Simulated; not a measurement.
The reference is Ca2RuO4 (space group Cmce, No. 64; a = 12.4159 Å, b = 5.2350 Å, c = 5.2354 Å; ferromagnetic; a cell from a computed database, its experimental status unchecked).

All numbers come from PBEsol (PAW; 420 eV plane waves; scalar-relativistic without spin-orbit coupling).

One change was made to it. Results:

| quantity | base | after |
|---|---|---|
| volume per atom | 12.15 Å³ | 12.13 Å³ |
| magnetic state | ferromagnetic | ferromagnetic |
| largest site moment | 0.57 μB | 0.57 μB |

Question: Name the change that was made.
A. pressure 0.3 GPa
B. pressure −1 GPa
C. pressure 1.5 GPa
D. pressure 10 GPa
E. pressure 3 GPa

Answer: A, pressure 0.3 GPa. For comparison, the volume per atom in the other runs: pressure −1 GPa gives 12.23 Å³; pressure 3 GPa gives 11.93 Å³; pressure 1.5 GPa gives 12.04 Å³; pressure 10 GPa gives 11.49 Å³.

The magnetic state is the one reached from the starting moments; the real material's order can differ, and small cells can't hold many antiferromagnetic ones. Load acts through the strain it causes; cell and atoms are relaxed under it. Stability against distortions was not tested. No other phases were tried under pressure. No Hubbard U is applied, and correlation can decide whether such a compound is a metal.
